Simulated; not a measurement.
Subject: the surface energy of the Ga2O3(100) slab with 2 O sites empty, the mean of its two faces. Reaction: 4 Ga2O3 (C2/m) → cell A.

Cell A: a slab of Ga2O3 (C2/m) cut along (100), 20 atoms, rectangular cell of 3.08 × 5.88 Å (18.1 Å²), symmetry P2/m, 12.2 Å thick under 16 Å of vacuum, in-plane vectors held at the crystal's; planes from bottom to top: O | Ga | GaO2 × 2 | Ga | O2 | Ga | GaO2 × 2 | Ga | O; 2 O missing from the crystal's sites; spin state with PBE: run without spin, k-point mesh 10×5×1.
```
CELL_PARAMETERS angstrom
      3.08323     0.00000     0.00000
      0.00000     5.87720     0.00000
      0.00000     0.00000    28.01636
ATOMIC_POSITIONS crystal
  O  0.00000 0.06510 0.28200
  Ga 0.50000 0.11689 0.31195
  Ga 0.00000 0.61130 0.35459
  O  0.50000 0.41958 0.34070
  O  0.50000 0.84757 0.35874
  O  0.00000 0.63725 0.42507
  O  0.00000 0.10052 0.42913
  Ga 0.50000 0.89452 0.42921
  Ga 0.00000 0.37196 0.46337
  O  0.50000 0.37934 0.50034
  O  0.50000 0.86380 0.49966
  Ga 0.00000 0.87117 0.53663
  Ga 0.50000 0.34861 0.57079
  O  0.00000 0.14262 0.57087
  O  0.00000 0.60588 0.57493
  O  0.50000 0.39557 0.64126
  O  0.50000 0.82356 0.65930
  Ga 0.00000 0.63184 0.64541
  Ga 0.50000 0.12624 0.68805
  O  0.00000 0.17804 0.71800
```

Reference: Ga2O3 (C2/m), 10 atoms in the cell, a perfect crystal on lattice vectors that match the other cells', k-point mesh 10×5×5 on the run's own vectors.

Plane-wave PAW calculations with the program, its PAW set soft_1, cutoff 420 eV, 500 eV for r2SCAN. The structures are at rest with PBE, within the held lattices; other levels are single points on them. HSE06 runs on coarser k-point meshes, mended by the PBE difference between the two meshes. Neutral cells; Fermi-Dirac smearing of at most 0.05 eV in the solids, energies taken to zero width. The lattices are those relaxed with PBE, so at other levels the solids can be strained, which adds to the spread. Larger cells are relaxed from a start prepared with the learned potential CHGNet till forces fall under 0.03 eV/Å, which some starts already meet. A dispersion term (D3(BJ), or D4 for r2SCAN) was computed beside these levels and is taken off wherever the name lacks it. No zero-point or thermal terms. Cells are local rest points, mostly with their start's symmetry. Values are for these cell sizes. Cell A has symmetry P2/m and got no random move, so less symmetric positions, which may lie lower, weren't tried.

What value does PBE give?

0.78 J/m², for 4 Ga2O3 (C2/m) → cell A.

How does the value move with the functional?


| Level | value (J/m²) | less PBE |
|---|---|---|
| r2SCAN | 1.17 | 0.39 |
| HSE06 | 1.00 | 0.22 |

The levels span 0.39 J/m², from PBE (0.78) to r2SCAN (1.17).
